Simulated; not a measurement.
Structure of amorphous Ge₁₂Sb₁₂Te₂₈C₄ (periodic cell): The frame is taken from the quench, at a set temperature of 300 K (mean kinetic temperature of the stretch 319 K), run with the CHGNet potential and a short-range wall. The volume is set by the preparation, not predicted. It is a model cell: composition and starting density were chosen by hand, and all elements were melted together. Levels lie close to the Fermi energy in this frame, and no moments were tried. The stretch lasted under a few ps.

```xyz
56
Lattice="12.0523 0.0000 0.0000 0.0000 12.0523 0.0000 0.0000 0.0000 12.0523" Properties=species:S:1:pos:R:3 pbc="T T T"
Ge     7.8902     9.3243     7.3062
Ge    11.2348     9.6566     6.5197
Ge     7.7521     1.6530     4.2565
Ge     9.6922     8.5089     9.5481
Ge    11.8399     4.9231     7.4993
Ge    10.4292     9.6639     1.5113
Ge     5.0569     5.3518     9.5000
Ge     1.1133     0.5281     6.5177
Ge     7.6609     4.6290     0.2512
Ge    10.3094    11.6331     8.2901
Ge    11.2465     2.2598     0.4961
Ge     0.8562     9.0594     9.5432
Sb     8.9947     7.1789     1.0529
Sb     0.5098     5.4166     1.0347
Sb     4.7630     3.2979     5.8340
Sb     3.6597     7.4302     4.6058
Sb     3.7975     8.2485     0.7311
Sb    10.2872    11.9559     4.7097
Sb     7.2388    10.2103     2.0233
Sb     3.1352     1.4898     0.7395
Sb     7.7964     1.2670     9.5809
Sb     8.3521     6.8562     4.4064
Sb     7.9060     0.8532     1.3485
Sb     4.2047     9.4606     7.8543
Te     7.1142     9.8859     4.8406
Te     4.4551     0.1028     6.6086
Te     7.0109     6.8282    10.8260
Te     3.0085     7.5419    10.0459
Te     0.6661     8.4447     0.8661
Te     3.5678     1.4292     4.0536
Te     0.1898     2.9323     5.5007
Te     1.1643     7.9775     6.9386
Te     0.0612     0.6313     2.5761
Te     3.1536     9.7434     3.2705
Te     5.2414     2.4193    10.0372
Te     6.4322    10.4422     9.4610
Te     8.0323     2.1110     6.8413
Te     6.9216     4.2110     4.2119
Te     1.2323     3.3151    10.9638
Te     5.9290     7.2948     2.2776
Te     2.7204    11.0205    10.6048
Te     5.0014     3.7324     0.6085
Te    10.7616     8.3870     4.2483
Te     2.3727     4.3242     7.2308
Te    11.5331     6.7173     9.9294
Te     9.4372     5.7418     6.9743
Te     2.3802     5.3452     3.3001
Te    10.3817    10.7996    11.0097
Te     9.9426     4.7837     2.3967
Te     5.2555     6.6309     7.0660
Te     9.6828     3.4647    10.5971
Te     0.9638     1.0956     9.1672
C      5.8907    11.9357     1.5568
C     11.3756    11.7012     6.4945
C      9.7623     9.6028     7.8503
C      4.7978     0.4114     1.1443
```

Calculation: PBE-D3(BJ), scalar-relativistic without spin-orbit coupling, PAW (unnamed code default set, large-core Te) (plane waves to 420 eV). Sampling: one k-point at (1/4, 1/4, 1/4); Fermi-Dirac width 0.05 eV; no spin polarisation. One k-point is coarse where levels lie close to the Fermi energy, as here: forces can move by some tenths of an eV/Å on a denser mesh.

Problem. What static pressure (without the ions' kinetic part) does the frame have on this sampling and cutoff?

Solution. -0.19 GPa

Problem. List the forces that the calculation returns.

Solution. 
| atom | Fx | Fy | Fz |
|---|---|---|---|
| Ge1 | -0.03 | -0.33 | 0.42 |
| Ge2 | -0.17 | -0.47 | 0.07 |
| Ge3 | -0.15 | -0.63 | -0.80 |
| Ge4 | -0.71 | 0.57 | 0.37 |
| Ge5 | -0.43 | 0.02 | 0.41 |
| Ge6 | -0.16 | 0.30 | 0.30 |
| Ge7 | -0.39 | 0.24 | 0.02 |
| Ge8 | 0.37 | 0.23 | -0.22 |
| Ge9 | 0.41 | -0.37 | 0.03 |
| Ge10 | -0.86 | 0.37 | -0.11 |
| Ge11 | -0.21 | 0.39 | 0.00 |
| Ge12 | -0.23 | 0.46 | 0.23 |
| Sb13 | 0.04 | 0.44 | 0.17 |
| Sb14 | 0.09 | 0.31 | 0.48 |
| Sb15 | -0.20 | -0.51 | 0.41 |
| Sb16 | 0.31 | 0.13 | -0.38 |
| Sb17 | -0.45 | 0.80 | 0.15 |
| Sb18 | -0.64 | 0.42 | -1.20 |
| Sb19 | 0.05 | 0.12 | -0.69 |
| Sb20 | -1.01 | -0.23 | 0.25 |
| Sb21 | 0.61 | -0.33 | 0.43 |
| Sb22 | 0.05 | 0.37 | 0.40 |
| Sb23 | 0.13 | 0.21 | 0.17 |
| Sb24 | -0.26 | -0.25 | 0.46 |
| Te25 | -0.46 | 0.25 | -0.05 |
| Te26 | 0.11 | 0.46 | -0.19 |
| Te27 | 0.05 | 0.32 | -0.79 |
| Te28 | 0.58 | -0.68 | -0.39 |
| Te29 | 0.14 | -0.42 | -0.24 |
| Te30 | 0.22 | -0.08 | 0.20 |
| Te31 | 0.42 | 0.04 | 0.27 |
| Te32 | 0.36 | 0.35 | -0.15 |
| Te33 | 0.02 | -0.73 | 0.38 |
| Te34 | -0.33 | 0.84 | -0.18 |
| Te35 | -0.25 | 0.36 | -0.03 |
| Te36 | 0.02 | -0.25 | -0.29 |
| Te37 | 0.16 | 0.17 | 0.88 |
| Te38 | -0.02 | 0.03 | -0.99 |
| Te39 | 0.04 | 0.59 | -0.21 |
| Te40 | 0.25 | -1.12 | 0.67 |
| Te41 | -0.12 | 0.64 | -0.01 |
| Te42 | -0.28 | 0.24 | -0.10 |
| Te43 | 0.51 | 0.19 | -0.40 |
| Te44 | 0.31 | -0.05 | -0.34 |
| Te45 | 0.16 | -0.84 | 0.39 |
| Te46 | -0.71 | 0.61 | -0.15 |
| Te47 | -0.24 | -0.83 | -0.58 |
| Te48 | 0.00 | -0.05 | 0.30 |
| Te49 | 0.70 | -0.38 | 0.14 |
| Te50 | 0.66 | 0.08 | 0.23 |
| Te51 | -0.78 | 0.05 | -0.49 |
| Te52 | 0.28 | -0.63 | 0.40 |
| C53 | -0.36 | 0.54 | -0.67 |
| C54 | 0.15 | -1.25 | 0.59 |
| C55 | 0.58 | 0.47 | -0.14 |
| C56 | 1.64 | -1.22 | 0.58 |
(forces in eV/Å)
